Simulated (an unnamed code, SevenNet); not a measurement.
**Formation enthalpy of AlB2-type HfB2: levels of theory against measurement**

Reference value: -1.136 ± 0.03 eV/atom (measured, 298 K, copied from a table, unchecked, no zero-point or thermal correction; as tabulated in Wang et al. (2021), doi:10.1038/s41598-021-94550-5).

Task: What do SevenNet-l3i5, LDA, PBE, PBEsol, PBE-D3(BJ), rVV10, r²SCAN-D4, r²SCAN+rVV10, PBE0 give, and how far is each from the reference?

Result: 
```csv
level (code),value (eV/atom),difference (eV/atom)
SevenNet-l3i5,-1.012,+0.124
LDA (unnamed code),-1.097,+0.039
PBE (unnamed code),-1.008,+0.128
PBEsol (unnamed code),-1.081,+0.055
PBE-D3(BJ) (unnamed code),-1.083,+0.053
rVV10 (unnamed code),-0.933,+0.203
r²SCAN-D4 (unnamed code),-1.103,+0.033
r²SCAN+rVV10 (unnamed code),-1.096,+0.040
PBE0 (unnamed code),-1.090,+0.046
```

Leaving aside SevenNet-l3i5 (doubt noted below): Once the reference is moved by up to 0.100 eV/atom (a margin picked here for doubts on the reference and the settings, and for temperature and zero-point motion) and values within 0.010 eV/atom count as equal, the nearest can be r²SCAN-D4 (+0.033 eV/atom), LDA (+0.039 eV/atom), r²SCAN+rVV10 (+0.040 eV/atom), PBE0 (+0.046 eV/atom), PBE-D3(BJ) (+0.053 eV/atom), PBEsol (+0.055 eV/atom) or PBE (+0.128 eV/atom). Among them rVV10 (+0.203 eV/atom) misses by most.

The reference isn't brought to a static lattice, while the calculations are for one, so the differences are not the levels' errors alone.  Density-functional levels without +SOC have no spin–orbit coupling, which shifts binding energies of heavy elements. SevenNet-l3i5, LDA, PBE, PBEsol, PBE-D3(BJ), rVV10, r²SCAN-D4, r²SCAN+rVV10, PBE0: an element's reference phase differs from the standard state of thermochemical tables. PBE0: exact exchange on metals is sensitive to the k mesh and can open a false gap. PBE0: the run warned that the count of filled bands differs between k points. Values are at the level's own equilibrium cell; PBE0 at the r²SCAN cell. The unnamed code's density-functional and Hartree–Fock values are scalar-relativistic unless marked +SOC, with PAW data made under PBE.

Machine-learned potentials (SevenNet-l3i5) are trained on DFT data: a solid inside that data is no test of them.

Differences are worked out from the printed values.

The unnamed code is a first-principles code.
